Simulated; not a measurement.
```
HgF2
1.0
    0.00000     2.74168     2.74168
    2.74168     0.00000     2.74168
    2.74168     2.74168     0.00000
Hg F
1 2
Cartesian
  0.00000   0.00000   0.00000
  1.37084   1.37084   1.37084
  4.11253   4.11253   4.11253
```

No spin polarisation.

Method: PBEsol (PAW, spin-orbit coupling left out). Settings: 10×10×10 k-points, 0.05 eV Fermi–Dirac smearing.

Task: Predict the electron mass and space group.

Result: 
- Electron mass: 0.27 mₑ (at Γ)
- Space group: Fm-3m (No. 225)

With Hg present, leaving out spin-orbit coupling can change the band edges. The levels and masses belong to the bands next to the band gap. The cells carry an imposed strain or load. Effective masses come from finite differences of ±0.01 Å⁻¹. No phonon test of stability was made. The cell was made from HgF$_{2}$ in the fluorite structure (space group Fm-3m, No. 225) by this change: isotropic strain −1.00 %.
